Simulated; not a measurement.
Step 5 of the relaxation of N on the S site + 1 H in zinc-blende ZnS, charge 0: positions (Å) and forces (eV/Å). Computed with PBE, PAW (plane waves to 420 eV). 2×2×2 shifted k-points, no spin polarisation. The relaxation began from host sites, with small random moves. Other starts of this defect can end lower.

```
65
Lattice="10.8872 0.0000 0.0000 0.0000 0.0000 -10.8872 0.0000 10.8872 0.0000" Properties=species:S:1:pos:R:3:forces:R:3 pbc="T T T"
Zn     0.0120    -0.0103     0.0124   -0.0157   -0.0055   -0.0029
Zn     0.0856     2.8101    -2.6223    0.0149   -0.0002   -0.0222
Zn     2.5669     2.7594    -0.1530   -0.0091   -0.0179   -0.0589
Zn     2.7326    -0.0030    -2.7162    0.0019   -0.0374    0.0018
N      1.5079     4.2387    -1.2165    0.2078    0.2064    0.2534
S      1.3808     1.4219    -4.0261   -0.0041    0.0259    0.0070
S      4.0629     1.3773    -1.3665   -0.0098    0.0293    0.0057
S      4.0582     4.0916    -4.0640   -0.0111    0.0307    0.0438
Zn     0.0472     5.3089    -0.1564   -0.0409   -0.0562   -0.0342
Zn     0.0020     8.1608    -2.7297   -0.0063   -0.0051    0.0133
Zn     2.7216     8.1450    -0.0092   -0.0060   -0.0179    0.0257
Zn     2.5667     5.3165    -2.6546   -0.0140   -0.0957   -0.0594
S      1.3604     9.5217    -1.3634    0.0036    0.0212   -0.0162
S      1.3630     6.7858    -4.0686    0.0015    0.0215   -0.0168
S      4.0448     6.7693    -1.3887    0.0528    0.0436    0.0170
S      4.0844     9.5283    -4.0860   -0.0002    0.0104   -0.0044
Zn     0.0181     0.0346    -5.4149   -0.0231   -0.0045   -0.0105
Zn     0.0002     2.7270    -8.1767   -0.0020    0.0021   -0.0115
Zn     2.7381     2.7436    -5.4462   -0.0161   -0.0280   -0.0327
Zn     2.7247     0.0063    -8.1770   -0.0082    0.0208   -0.0103
S      1.3601     4.0850    -6.8121   -0.0002   -0.0055    0.0215
S      1.3602     1.3785    -9.5502    0.0030   -0.0171    0.0303
S      4.0823     1.3664    -6.8063   -0.0014    0.0044    0.0078
S      4.0376     4.0569    -9.5725    0.0129    0.0096    0.0289
Zn     0.0097     5.4549    -5.4499    0.0051    0.0179   -0.0179
Zn     0.0133     8.1514    -8.1830    0.0011    0.0032    0.0045
Zn     2.7237     8.1572    -5.4430   -0.0030   -0.0133    0.0179
Zn     2.7161     5.4409    -8.1904    0.0075    0.0126   -0.0274
S      1.3592     9.5391    -6.7969    0.0006   -0.0012   -0.0012
S      1.3335     6.7668    -9.5710    0.0365    0.0273    0.0207
S      4.0754     6.7988    -6.8151    0.0071   -0.0096    0.0078
S      4.0761     9.5226    -9.5348    0.0082    0.0019   -0.0090
Zn     5.4285     0.0152    -0.0048    0.0089   -0.0220    0.0246
Zn     5.4345     2.7303    -2.7254   -0.0078   -0.0075   -0.0019
Zn     8.1590     2.7386     0.0172   -0.0313   -0.0155   -0.0127
Zn     8.1918     0.0324    -2.7054    0.0008   -0.0059   -0.0249
S      6.7972     4.0850    -1.3614    0.0192   -0.0059    0.0094
S      6.8169     1.3748    -4.0744    0.0019    0.0006    0.0041
S      9.5789     1.4175    -1.3381    0.0086   -0.0007    0.0192
S      9.5843     4.1045    -4.0241   -0.0028   -0.0077    0.0143
Zn     5.4176     5.4407    -0.0024   -0.0130    0.0157   -0.0041
Zn     5.4353     8.1587    -2.7171   -0.0273   -0.0194    0.0269
Zn     8.1734     8.1576    -0.0010   -0.0105   -0.0053    0.0083
Zn     8.1571     5.4566    -2.7088   -0.0253    0.0109   -0.0255
S      6.8133     9.5398    -1.3622    0.0010    0.0040    0.0051
S      6.8028     6.8088    -4.0855    0.0199   -0.0128    0.0049
S      9.5383     6.7906    -1.3657    0.0204    0.0108    0.0066
S      9.5357     9.5444    -4.0756    0.0007    0.0141    0.0081
Zn     5.4511     0.0096    -5.4430   -0.0036    0.0004    0.0085
Zn     5.4270     2.7379    -8.1818   -0.0047    0.0065   -0.0023
Zn     8.1941     2.7398    -5.4155    0.0011   -0.0091   -0.0045
Zn     8.1674     0.0088    -8.1560    0.0098   -0.0044   -0.0072
S      6.8128     4.0850    -6.7962   -0.0005   -0.0058    0.0056
S      6.8016     1.3639    -9.5241    0.0035    0.0076   -0.0091
S      9.5370     1.3754    -6.7943    0.0022   -0.0013    0.0126
S      9.5421     4.0897    -9.5501    0.0251    0.0184    0.0079
Zn     5.4292     5.4413    -5.4337   -0.0051    0.0267   -0.0146
Zn     5.4406     8.1627    -8.1712    0.0038    0.0133    0.0071
Zn     8.1716     8.1761    -5.4391   -0.0043   -0.0016   -0.0075
Zn     8.1723     5.4452    -8.1755    0.0017    0.0169   -0.0134
S      6.8044     9.5295    -6.8046   -0.0007   -0.0078   -0.0013
S      6.7971     6.8000    -9.5347    0.0106   -0.0074   -0.0012
S      9.5279     6.8090    -6.8057   -0.0019   -0.0061    0.0051
S      9.5253     9.5274    -9.5238   -0.0011    0.0060    0.0047
H      2.1128     4.8135    -0.5724   -0.1927   -0.1790   -0.2240
```

The cell's energy here lies 0.19 eV above the relaxed end, reached after 14 steps.
